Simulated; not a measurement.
Here is the system:

```
Si
1.0
   -0.01634     2.70778     2.73271
    2.70778    -0.01634     2.73271
    2.69144     2.69144     0.00000
Si
2
Cartesian
  1.34572   1.34572   1.37052
  0.00000   0.00000  -0.00417
```

Computed with r2SCAN with spin-orbit coupling, rigid bands (plane waves, PAW). Condition of this run: uniaxial stress along [110] of 2 GPa (compression positive) (the target of the relaxation). Geometry: cell and atoms relaxed with r2SCAN, then loaded as said.

### Question
Predict the hole conductivity mass (n e² τ/σ) at 300 K from the diagonal elements of σ along the cube axes x, y and z. Is the xy plane isotropic?

### Answer
0.27 (x), 0.27 (y), 0.32 (z) mₑ. The xy plane isn't isotropic, though x and y agree: σ also has a large positive xy element, so holes are much lighter along the stress axis [110] than along [1-10].

### Question
Predict the electron conductivity mass (n e² τ/σ) at 300 K, by direction if it differs.

### Answer
0.33 (x), 0.33 (y), 0.21 (z) mₑ.

### Question
And the band gap?

### Answer
0.65 eV at this level; semilocal functionals usually fall short of the measured gap.

Rigid bands, one relaxation time for all states, no polarons.
